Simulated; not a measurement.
Band-edge transport in semiconductors and insulators: ZnS (F-43m) under several functionals (unnamed code with spin-orbit coupling). The PBE cell:

```xyz
2
Lattice="0.0000 2.7218 2.7218 2.7218 0.0000 2.7218 2.7218 2.7218 0.0000" Properties=species:S:1:pos:R:3 pbc="T T T"
Zn     0.0000     0.0000     0.0000
S      1.3609     1.3609     1.3609
```

| Functional | cell relaxed with | volume (Å³/atom) | band gap | electron conductivity mass | hole conductivity mass | Seebeck coefficient, n-type 1e19 cm⁻³ |
|---|---|---|---|---|---|---|
| PBE | PBE | 20.16 | 2.00 eV | 0.180 mₑ | 0.92 mₑ | -104 μV/K |
| PBEsol | PBEsol | 19.21 | 2.07 eV | 0.179 mₑ | 0.84 mₑ | -104 μV/K |
| r2SCAN | r2SCAN | 19.56 | (withheld) | (withheld) | (withheld) | (withheld) |

**Question.** Given the cheaper levels, estimate the r2SCAN row.

**Answer.** 
- r2SCAN, band gap: 2.69 eV
- r2SCAN, electron conductivity mass: 0.20 mₑ
- r2SCAN, hole conductivity mass: 0.87 mₑ
- r2SCAN, Seebeck coefficient, n-type 1e19 cm⁻³: -116 μV/K

For the band gap, PBE gives 2.00 eV and r2SCAN 2.69 eV: PBE lies 26 % below.

The PBE and r2SCAN rows stand on cells whose volumes differ by 3.1 %, so the difference holds the effect of the cell as well as that of the functional.

Masses are for dilute carriers at 300 K, harmonic means over directions unless an axis is named. Seebeck coefficients are for the stated density at 300 K, with one relaxation time for all states and whether or not that doping can be reached.
